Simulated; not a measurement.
Partial pair distribution functions of a relaxed model of amorphous W$_{24}$O$_{72}$, broadened by 0.06 Å; density 5.86 g/cm³. All values below come from PBE, scalar-relativistic without spin-orbit coupling (plane waves to 420 eV, PAW).

Preparation: random packing, a CHGNet melt and quench, and a DFT relaxation. O atoms were pushed apart under 1.9 Å during the dynamics, to hinder bonds among them. The hot cell started wider than the set density and was brought back towards it in steps. It is the lowest in DFT energy of 4 quenches. It is a model cell: composition and starting density were chosen by hand, and all elements were melted together. No dispersion term was used. Its density started from a set value of 5.87 and ended at 5.86 g/cm³. The quench (nominally 55 K/ps over its main leg) was far faster than any real one, so the model tends to hold more defects than a real film. A cell of this size samples the disorder only roughly. The volume was held where the preparation left it, at a PBE pressure of 2.1 GPa. Stress components on the final sampling reach 3.0 GPa.

```json
[
 {"r (Å)": "1.50", "g W-O": "0.01", "g W-W": "0.00", "g O-O": "0.00"},
 {"r (Å)": "1.60", "g W-O": "0.69", "g W-W": "0.00", "g O-O": "0.00"},
 {"r (Å)": "1.70", "g W-O": "3.94", "g W-W": "0.00", "g O-O": "0.00"},
 {"r (Å)": "1.80", "g W-O": "6.63", "g W-W": "0.00", "g O-O": "0.00"},
 {"r (Å)": "1.90", "g W-O": "7.72", "g W-W": "0.00", "g O-O": "0.00"},
 {"r (Å)": "2.00", "g W-O": "4.11", "g W-W": "0.00", "g O-O": "0.00"},
 {"r (Å)": "2.10", "g W-O": "1.66", "g W-W": "0.00", "g O-O": "0.00"},
 {"r (Å)": "2.20", "g W-O": "0.58", "g W-W": "0.00", "g O-O": "0.00"},
 {"r (Å)": "2.30", "g W-O": "0.36", "g W-W": "0.00", "g O-O": "0.06"},
 {"r (Å)": "2.40", "g W-O": "0.34", "g W-W": "0.00", "g O-O": "0.29"},
 {"r (Å)": "2.50", "g W-O": "0.12", "g W-W": "0.00", "g O-O": "1.03"},
 {"r (Å)": "2.60", "g W-O": "0.07", "g W-W": "0.00", "g O-O": "2.83"},
 {"r (Å)": "2.70", "g W-O": "0.03", "g W-W": "0.00", "g O-O": "4.02"},
 {"r (Å)": "2.80", "g W-O": "0.02", "g W-W": "0.00", "g O-O": "3.79"},
 {"r (Å)": "2.90", "g W-O": "0.11", "g W-W": "0.02", "g O-O": "2.50"},
 {"r (Å)": "3.00", "g W-O": "0.04", "g W-W": "0.47", "g O-O": "1.09"},
 {"r (Å)": "3.10", "g W-O": "0.08", "g W-W": "0.89", "g O-O": "0.78"},
 {"r (Å)": "3.20", "g W-O": "0.30", "g W-W": "0.41", "g O-O": "0.69"},
 {"r (Å)": "3.30", "g W-O": "0.39", "g W-W": "0.26", "g O-O": "0.63"},
 {"r (Å)": "3.40", "g W-O": "0.49", "g W-W": "0.50", "g O-O": "0.57"},
 {"r (Å)": "3.50", "g W-O": "0.98", "g W-W": "1.69", "g O-O": "0.67"},
 {"r (Å)": "3.60", "g W-O": "1.07", "g W-W": "4.17", "g O-O": "0.68"},
 {"r (Å)": "3.70", "g W-O": "1.21", "g W-W": "5.29", "g O-O": "0.78"},
 {"r (Å)": "3.80", "g W-O": "1.25", "g W-W": "2.61", "g O-O": "0.82"},
 {"r (Å)": "3.90", "g W-O": "1.17", "g W-W": "0.87", "g O-O": "0.85"},
 {"r (Å)": "4.00", "g W-O": "1.15", "g W-W": "0.89", "g O-O": "0.78"},
 {"r (Å)": "4.10", "g W-O": "1.17", "g W-W": "0.34", "g O-O": "0.65"},
 {"r (Å)": "4.20", "g W-O": "1.23", "g W-W": "0.30", "g O-O": "0.66"},
 {"r (Å)": "4.30", "g W-O": "1.40", "g W-W": "0.44", "g O-O": "0.70"},
 {"r (Å)": "4.40", "g W-O": "1.93", "g W-W": "0.41", "g O-O": "0.66"},
 {"r (Å)": "4.50", "g W-O": "1.85", "g W-W": "0.80", "g O-O": "0.79"},
 {"r (Å)": "4.60", "g W-O": "1.32", "g W-W": "1.06", "g O-O": "0.95"},
 {"r (Å)": "4.70", "g W-O": "1.11", "g W-W": "0.54", "g O-O": "1.02"},
 {"r (Å)": "4.80", "g W-O": "0.88", "g W-W": "0.58", "g O-O": "0.95"},
 {"r (Å)": "4.90", "g W-O": "0.73", "g W-W": "0.74", "g O-O": "1.08"},
 {"r (Å)": "5.00", "g W-O": "0.74", "g W-W": "1.08", "g O-O": "1.39"},
 {"r (Å)": "5.10", "g W-O": "0.72", "g W-W": "1.08", "g O-O": "1.49"},
 {"r (Å)": "5.20", "g W-O": "0.74", "g W-W": "1.02", "g O-O": "1.37"},
 {"r (Å)": "5.30", "g W-O": "0.77", "g W-W": "1.22", "g O-O": "1.34"},
 {"r (Å)": "5.40", "g W-O": "0.86", "g W-W": "0.84", "g O-O": "1.29"},
 {"r (Å)": "5.50", "g W-O": "0.97", "g W-W": "0.97", "g O-O": "1.20"},
 {"r (Å)": "5.60", "g W-O": "0.95", "g W-W": "0.77", "g O-O": "0.95"},
 {"r (Å)": "5.70", "g W-O": "0.86", "g W-W": "0.64", "g O-O": "0.82"},
 {"r (Å)": "5.80", "g W-O": "0.93", "g W-W": "0.83", "g O-O": "0.90"}
]
```

Within 2.56 Å each W has 5.38 O neighbours on average.
